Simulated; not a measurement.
# AlSiCN (P3m1, No. 156, 4 atoms in the cell; start mp-1227998)

All values below come from HSE06 form with 10 % exact exchange (plane waves, PAW).

Run with plane-wave cutoff 460 eV, 9×9×6 k mesh (along the axes of the cell as run), Fermi–Dirac smearing 0.01 eV, scalar-relativistic PAW data made under PBE.

Cell (relaxed with PBEsol):

Space group P3m1 (No. 156); a = b = 3.094 Å, c = 5.027 Å, α = β = 90.00°, γ = 120.00°

```
atom  site  symmetry       x       y       z
----  ----  --------  ------  ------  ------
Al      1b       3m.  0.3333  0.6667  0.5072
Si      1c       3m.  0.6667  0.3333  0.9973
C       1b       3m.  0.3333  0.6667  0.1085
N       1c       3m.  0.6667  0.3333  0.6370
```

- band gap: 3.82 eV (on the SCF k mesh)

Note: cell and atoms aren't relaxed at this level (pressure 1.4 GPa).

The computed numbers hold no vibrational or temperature effects.

Cost on a shared machine: around 3 core-minutes (rough).

A start named mp-… is a Materials Project structure, which need not be a measured phase.
